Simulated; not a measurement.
The program is run on NaTaO3 (Pm-3m, 5 atoms in the cell), and the run fails. The aim is a self-consistent single point with DFT, PBEsol, plane waves, default PAW files made with PBE.

Cell that was meant: a = 3.9310 Å, b = 3.9310 Å, c = 3.9310 Å, α = 90.00°, β = 90.00°, γ = 90.00°.

Part of the input:

Input:
```yaml
hamiltonian:
  xc: pbesol
  pseudopotentials: { kind: paw }
SCF:
  occupations: { method: cold, width: 0.1 }
output:
  forces: true
```

The program printed (abridged):

```
Error: YAML parse error: error: line 19 column 1: unknown field `SCF`, expected one of crystal, accuracy, basis, kpoints, hamiltonian, magnetization, projection, total_charge, correlation, batch, efield, external_charges, scf, relax, neb, saddle, md, ramp, phonons, dielectric, real_time, elastic, magnetic_configurations, gw, evaluate, workflow, output, checkpoint, execution
  --> <input>:19:1
   |
17 |   xc: pbesol
18 |   pseudopotentials: { kind: paw }
19 | SCF:
   | ^ unknown field `SCF`, expected one of crystal, accuracy, basis, kpoints, hamiltonian, magnetization, projection, total_charge, correlation, batch, [...]
20 |   occupations: { method: cold, width: 0.1 }
21 | output:
   |
```

From the messages shown, name the fault and mend the input.

The program does not know the word SCF. To fix it, write scf. The program stopped before any SCF iteration.

The sound input it was made from differs as follows (other fixes are possible):
```diff
-SCF:
+scf:
```

With that input, the run converged in 7 iterations: free energy E − TS (on the zero of these files) -12970.6334 eV; pressure 2.29 GPa (DFT, PBEsol, plane waves, default PAW files made with PBE).

On the sound input: the starting cell comes from a database of published, mostly measured structures (it also holds non-ambient and calculated ones), without a prior relaxation at this level. Spin polarisation is off. The program's pressure includes its estimate of the finite-basis (Pulay) stress. Without the estimate this run gives 1.67 GPa.
